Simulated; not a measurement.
Bader charge (e) of the atoms of the slab's upper half, from the top down, for a constructed model of the (100) surface of fcc Cu, c(2x2) layer of S, one a cell, on the site that continues the host's stacking (bottom of the slab: a bare face, its two planes held).

Computed with PBE (plane waves to 420 eV, PAW).

Slab: 13 atoms, 10.8 Å thick at the start; k 10x10x1, smearing 0.1 eV, dipole-corrected; 4 atoms held, the rest relaxed; symmetry of the start imposed; no spin, no spin-orbit, no U. It is one candidate, not shown to be the stable structure of the face.

```
atom  depth (Å)  Bader charge (e)
----  ---------  ----------------
S13        0.00             -0.53
Cu12       1.35              0.26
Cu11       1.35              0.26
Cu9        3.18              0.02
Cu10       3.21             -0.02
Cu7        5.00              0.00
Cu8        5.00              0.00
```
